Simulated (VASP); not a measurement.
ZnS: band gap against strain

ZnS (wurtzite, P6_3mc, 19.215 Å³/atom and stress up to 0.29 GPa in the relaxed cell, c along z) under a strain ε along c (axis z), the other axes held. PBEsol in VASP (plane waves, PAW), 480 eV, 12×12×6 Γ-centred mesh, Gaussian smearing 0.05 eV; ions are relaxed, or left where forces stay under 0.02 eV/Å, within the symmetry of each cell. Gaps are the smallest on the run's k-mesh, which can miss an edge that lies off it, without spin-orbit coupling; in all rows the valence edge lies at Γ and the conduction edge at Γ.

Here s stands for strain and Eg for gap.

| strain (%) | gap (eV) |
|---|---|
| -3.00 | ? |
| -1.50 | 2.278 |
| -1.00 | 2.242 |
| -0.50 | 2.206 |
| 0.00 | 2.169 |

Taking a straight line for Eg over the 4 complete rows: Means: s -0.75000, Eg 2.2237. About the means, the sum of products is -0.090750 and the sum of squares of s is 1.2500; the slope is their ratio. Least squares gives Eg = 2.1693 - 0.07260·s. Residuals (row less fit): -0.0002, 0.0001, 0.0004, -0.0003; standard error 0.0004 (degrees of freedom: 2). Over these rows the gap moves by -7.26 ± 0.03 eV per unit strain.

### Question
Estimate the missing Eg (s = -3.00); what did the run itself give?

### Answer
Eg = 2.1693 - 0.07260 × (-3.0) = 2.3871 eV. The calculation gives 2.321 eV, 0.0661 eV below the prediction (43.5 % of the range of Eg in the table). The row lies outside the fitted rows, so this is an extrapolation. The scatter of the fitted rows lies at the last printed digit.

Two more runs, at equal steps between -1.50 and -3.00 %, give 2.298 and 2.310 eV: just beyond the fitted rows the gap turns onto a second, much flatter straight line. The miss comes from this kink, which is typical of two valence levels crossing at Γ and which the fitted rows give no sign of. ZnS is here the high-temperature form. Rows are the converged runs of the series near zero and its far end, less any whose ions stayed unrelaxed beside relaxed ones; series whose fitted rows scatter by over a few per cent of the range, as at a crossing or softening among them, aren't shown in this form. Most that stay on the fit to the last digits aren't either.
